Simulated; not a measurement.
Start of a relaxation of (GaAs)14/(InP)4 zinc blende (001) superlattice on InP:

```xyz
36
Lattice="4.2147 0.0000 0.0000 0.0000 4.2147 0.0000 0.0000 0.0000 51.1045" Properties=species:S:1:pos:R:3 pbc="T T T"
Ga     0.0000     0.0000     0.0000
As     2.1074     0.0000     1.3998
Ga     2.1074     2.1074     2.7995
As     0.0000     2.1074     4.1993
Ga     0.0000     0.0000     5.5990
As     2.1074     0.0000     6.9988
Ga     2.1074     2.1074     8.3985
As     0.0000     2.1074     9.7983
Ga     0.0000     0.0000    11.1980
As     2.1074     0.0000    12.5978
Ga     2.1074     2.1074    13.9975
As     0.0000     2.1074    15.3973
Ga     0.0000     0.0000    16.7970
As     2.1074     0.0000    18.1968
Ga     2.1074     2.1074    19.5965
As     0.0000     2.1074    20.9963
Ga     0.0000     0.0000    22.3960
As     2.1074     0.0000    23.7958
Ga     2.1074     2.1074    25.1955
As     0.0000     2.1074    26.5953
Ga     0.0000     0.0000    27.9950
As     2.1074     0.0000    29.3948
Ga     2.1074     2.1074    30.7945
As     0.0000     2.1074    32.1943
Ga     0.0000     0.0000    33.5940
As     2.1074     0.0000    34.9938
Ga     2.1074     2.1074    36.3935
As     0.0000     2.1074    37.7933
In     0.0000     0.0000    39.2376
P      2.1074     0.0000    40.7266
In     2.1074     2.1074    42.2155
P      0.0000     2.1074    43.7044
In     0.0000     0.0000    45.1934
P      2.1074     0.0000    46.6823
In     2.1074     2.1074    48.1712
P      0.0000     2.1074    49.6602
```

Computed with PBE (plane waves to 420 eV, PAW). No spin–orbit coupling. Its k-point mesh 7×7×1, Fermi–Dirac width 0.01 eV.

Held fixed: cell quantities a, b, angles; free forces relaxed under 0.02 eV/Å.

Q: What does it relax into, and how much energy is released?

A: The energy falls by 0.163 eV, and the end has space group Pmm2, which the start had and the run cannot lower.

```xyz
36
Lattice="4.2147 0.0000 0.0000 0.0000 4.2147 0.0000 0.0000 0.0000 50.8298" Properties=species:S:1:pos:R:3 pbc="T T T"
Ga     0.0000     0.0000     0.0027
As     2.1074     0.0000     1.3895
Ga     2.1074     2.1074     2.7761
As     0.0000     2.1074     4.1667
Ga     0.0000     0.0000     5.5565
As     2.1074     0.0000     6.9463
Ga     2.1074     2.1074     8.3364
As     0.0000     2.1074     9.7262
Ga     0.0000     0.0000    11.1163
As     2.1074     0.0000    12.5060
Ga     2.1074     2.1074    13.8961
As     0.0000     2.1074    15.2857
Ga     0.0000     0.0000    16.6757
As     2.1074     0.0000    18.0652
Ga     2.1074     2.1074    19.4551
As     0.0000     2.1074    20.8445
Ga     0.0000     0.0000    22.2343
As     2.1074     0.0000    23.6236
Ga     2.1074     2.1074    25.0133
As     0.0000     2.1074    26.4026
Ga     0.0000     0.0000    27.7923
As     2.1074     0.0000    29.1815
Ga     2.1074     2.1074    30.5713
As     0.0000     2.1074    31.9605
Ga     0.0000     0.0000    33.3507
As     2.1074     0.0000    34.7400
Ga     2.1074     2.1074    36.1327
As     0.0000     2.1074    37.5085
In     0.0000     0.0000    39.1187
P      2.1074     0.0000    40.6089
In     2.1074     2.1074    42.1009
P      0.0000     2.1074    43.5899
In     0.0000     0.0000    45.0797
P      2.1074     0.0000    46.5697
In     2.1074     2.1074    48.0588
P      0.0000     2.1074    49.5588
```
